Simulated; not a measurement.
Surface: beta-cristobalite SiO2(111) with single silanols, 2x2 cell, lowest Si atoms H-capped and held; cell 10.3 x 10.3 Å at 60°; in-plane lattice constant set by hand; about 7 Å thick over its heavy atoms, 24 atoms held. Computed with PBE-D3(BJ) (plane waves to 420 eV, PAW). k mesh 1 x 1 x 1. The slab states were run without spin polarisation. Results hold for this slab, coverage and mesh. No zero-point or entropy terms are included. Relaxed states are local minima reached from one prepared geometry each.

End state of this step: H2O attacks the fragment of SiH4 (once exchanged) and H2 forms. Atoms near the product:

```
atom     x (Å)   y (Å)   z (Å)
------  ------  ------  ------
Si(0)   10.325   0.079   7.668
Si(4)    7.431  -4.454   7.622
Si(8)    5.198   0.099   7.631
O(27)    8.606  -3.400   7.258
O(28)    5.983  -3.743   7.467
O(34)    6.670   0.799   7.513
O(48)    9.971  -0.096   9.251
H(49)    9.994   0.769   9.715
O(52)    7.431  -4.889   9.223
H(53)    8.247  -5.277   9.572
O(54)    4.875  -0.185   9.210
H(55)    5.590  -0.606   9.712
Si(a0)   3.742  -5.079  10.347
H(a2)    4.377  -3.768  10.663
H(a3)    3.003  -5.667  11.492
H(a4)    7.214  -1.961  10.042
O(b0)    4.926  -6.164   9.926
H(b1)    7.682  -1.398   9.861
H(b2)    5.798  -5.773   9.695
```

Question: What energy does it take to move H2 into the gas, one a cell, with the surface relaxed behind it, and what are its closest contacts before it leaves?

Answer: 0.14 eV. Its closest contact to the surface is H(a4) to H(55) at 2.14 Å.

The cristobalite slab is an idealised model of a hydroxylated silica surface, not a relaxed bulk phase.
